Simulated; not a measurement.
# Point defect Al vacancy + Mo on the Al site (V_Al+Mo_Al) in fcc Al

All values below come from PBE, PAW (plane waves to 420 eV). Details: 108-site cell; 4×4×4 shifted k-points; start: the Al site; Al 2.86 Å away; energies good to tenths of an eV; the relaxation kept the symmetry of the starting site; relaxed from one start, so a lower configuration may exist.

Neighbours after relaxation, in Å: of the emptied site: Al 2.70, Al 2.70, Al 2.70, Al 2.70, Al 2.79, Al 2.79, Al 2.79, Al 2.79 (the shell may go on); of the Mo atom: Al 2.70, Al 2.74, Al 2.74, Al 2.74, Al 2.74, Al 2.78, Al 2.78, Al 2.78 (the shell may go on).

Formation energies E_f are those of the neutral cell. Chemical conditions: host crystal and elements as references (Δμ(Al) = 0.00 eV, Δμ(Mo) = 0.00 eV; Mo taken from its element, since no compound that bounds it was computed at this level; only phases computed here count, gases as isolated molecules at 0 K). Reference phases: Al: fcc Al, Mo: bcc Mo.

The name describes the start; the neighbours show where the atoms ended.

```json
[
 {"charge": "0", "moment (μB)": "not spin-polarised", "point group": "C2v", "largest move off a lattice site (Å)": "0.19", "E_f, host crystal and elements as references (eV)": "-0.14"}
]
```

Point groups are those of the whole cell at tolerances of 0.03 and 0.1 Å ("near" where only the looser one holds); none is given for unsettled states.

All states together cost about 60 core-minutes (a rough figure).
